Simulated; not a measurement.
Bare PbS wire along [100], square section, 32 atoms a period

Levels: PBE (plane waves to 420 eV, PAW); r2SCAN (plane waves to 500 eV, PAW); HSE06. Unmarked values and the geometry are of the first. Mesh 1×1×6. No spin polarisation. One-dimensional cell, images about 11 Å apart. An idealised model, cut from the bulk lattice. It keeps the symmetry and period of its start, so it need not be a minimum against all distortions. Values not marked SOC lack spin–orbit coupling. On relaxing, bonds broke or formed, so the name tells the start alone. HSE06 ran on a 1×1×3 mesh and at PBE's edge points. Buckling under compression is shut out by symmetry and the short period.

| Quantity | Result |
|---|---|
| period along the axis (32 atoms) | 6.003 Å |
| largest distance between nuclei across the axis | 12.48 Å |
| PBE gap | 1.48 eV, direct at the zone edge |
| electron mass along the axis (PBE) | 0.17 mₑ |
| hole mass along the axis (PBE) | 0.15 mₑ |
| valence and conduction edges under the vacuum level (PBE) | 4.70 and 3.22 eV |
| r2SCAN gap at this geometry | 1.79 eV |
| HSE06 gap at this geometry | 2.07 eV |
| axial stiffness dF/dε | 170 nN |

```yaml
crystal:
  lattice:
    - [20.00000, 0.00000, 0.00000]
    - [0.00000, 20.00000, 0.00000]
    - [0.00000, 0.00000, 6.00252]
  atoms:
    - { symbol: Pb, position: [0.28098, 0.28098, 0.00000] }
    - { symbol: S, position: [0.27935, 0.27935, 0.50000] }
    - { symbol: S, position: [0.27878, 0.41761, 0.00000] }
    - { symbol: Pb, position: [0.27690, 0.41675, 0.50000] }
    - { symbol: Pb, position: [0.27690, 0.58325, 0.00000] }
    - { symbol: S, position: [0.27878, 0.58239, 0.50000] }
    - { symbol: S, position: [0.27935, 0.72065, 0.00000] }
    - { symbol: Pb, position: [0.28098, 0.71902, 0.50000] }
    - { symbol: S, position: [0.41761, 0.27878, 0.00000] }
    - { symbol: Pb, position: [0.41675, 0.27690, 0.50000] }
    - { symbol: Pb, position: [0.41948, 0.41948, 0.00000] }
    - { symbol: S, position: [0.41693, 0.41693, 0.50000] }
    - { symbol: S, position: [0.41693, 0.58307, 0.00000] }
    - { symbol: Pb, position: [0.41948, 0.58052, 0.50000] }
    - { symbol: Pb, position: [0.41675, 0.72310, 0.00000] }
    - { symbol: S, position: [0.41761, 0.72122, 0.50000] }
    - { symbol: Pb, position: [0.58325, 0.27690, 0.00000] }
    - { symbol: S, position: [0.58239, 0.27878, 0.50000] }
    - { symbol: S, position: [0.58307, 0.41693, 0.00000] }
    - { symbol: Pb, position: [0.58052, 0.41948, 0.50000] }
    - { symbol: Pb, position: [0.58052, 0.58052, 0.00000] }
    - { symbol: S, position: [0.58307, 0.58307, 0.50000] }
    - { symbol: S, position: [0.58239, 0.72122, 0.00000] }
    - { symbol: Pb, position: [0.58325, 0.72310, 0.50000] }
    - { symbol: S, position: [0.72065, 0.27935, 0.00000] }
    - { symbol: Pb, position: [0.71902, 0.28098, 0.50000] }
    - { symbol: Pb, position: [0.72310, 0.41675, 0.00000] }
    - { symbol: S, position: [0.72122, 0.41761, 0.50000] }
    - { symbol: S, position: [0.72122, 0.58239, 0.00000] }
    - { symbol: Pb, position: [0.72310, 0.58325, 0.50000] }
    - { symbol: Pb, position: [0.71902, 0.71902, 0.00000] }
    - { symbol: S, position: [0.72065, 0.72065, 0.50000] }
```
